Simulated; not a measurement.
Given:

```yaml
crystal:
  lattice:
    - [-0.01669, 2.36974, 2.36974]
    - [2.36974, -0.01669, 2.36974]
    - [2.36974, 2.36974, -0.01669]
  atoms:
    - { symbol: B, position: [0.99965, 0.99965, 0.99965] }
    - { symbol: As, position: [0.25035, 0.25035, 0.25035] }
```

Method: PBE with spin-orbit coupling, rigid bands (plane waves, PAW). Condition of this run: uniaxial stress along [111] of 3.2 GPa (compression positive) (the target of the relaxation). Geometry: cell and atoms relaxed with PBEsol, then loaded as said.

Task: What conductivity effective mass do dilute electrons have at 300 K along a cubic axis?

Result: 0.31 mₑ.

Task: Predict the hole conductivity mass (n e² τ/σ) at 300 K along a cubic axis. Is it lighter along [111] or across it?

Result: 0.32 mₑ along a cubic axis; holes are lighter along the stress axis [111] and heavier across it.

Task: And the band gap?

Result: 1.07 eV at this level; semilocal functionals usually fall short of the measured gap.

Rigid bands, one relaxation time for all states, no polarons. Geometry: cell and atoms relaxed with PBEsol.
